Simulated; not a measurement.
**Fe–S bond length (Å) in related cells**

A. FeS2 (Pa-3)
B. FeS (P4/nmm)

Plane-wave PAW calculations with the program, its default PAW set. Each column's cells are at rest at that level. The structures are the rest points that the relaxations reached, not proven lowest. The d electrons get no Hubbard U. Both cells were started with parallel Fe moments and ended non-magnetic; the lengths are for that state, not for an antiferromagnetic order. Atoms count as bonded under 1.18 times the sum of their covalent radii (1.35 for H and a metal); two metal atoms count in their first shell alone, and not where both have two or more other neighbours (but for close pairs of Ga, In, Hg or Tl). Mean, with the range where bonds differ.

```
system  PBE+D3(BJ)
------  ----------
A            2.230
B            2.156
```

With PBE+D3(BJ) the value of A exceeds that of B by 0.074 Å.
